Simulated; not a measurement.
The reference is Pt in the fcc (Cu type) structure (space group Fm-3m, No. 225; relaxed with 0.1 eV smearing).

```
CELL_PARAMETERS angstrom
      0.00000     1.97088     1.97088
      1.97088     0.00000     1.97088
      1.97088     1.97088     0.00000
ATOMIC_POSITIONS crystal
  Pt 0.00000 0.00000 0.00000
```

Cartesian axes are those of the cell as printed.

Level of theory: r2SCAN (PAW; 500 eV plane waves; scalar-relativistic without spin-orbit coupling).

Strains are applied to the cell and any free atomic positions relax.

One change was made to it. Results:

The energy grows by 1.8 meV/atom; the shortest interatomic distance falls by 0.060 bohr, from 5.267 bohr to 5.207 bohr; the pressure (mean of the normal stresses, compression positive) stays essentially unchanged (0.0 GPa against 0.1 GPa).

Problem. What was done to the base?
A) tensor shear ε_xy = +1.43 %
B) tensor shear ε_xy = +2.00 %
C) tensor shear ε_xy = +1.14 %
D) tensor shear ε_xy = +0.57 %

Solution. C, tensor shear ε_xy = +1.14 %. For comparison, the shortest interatomic distance in the other runs: tensor shear ε_xy = +0.57 % gives 5.237 bohr; tensor shear ε_xy = +1.43 % gives 5.192 bohr; tensor shear ε_xy = +2.00 % gives 5.162 bohr.

Stability against distortions was not tested. The final runs are not spin-polarised.
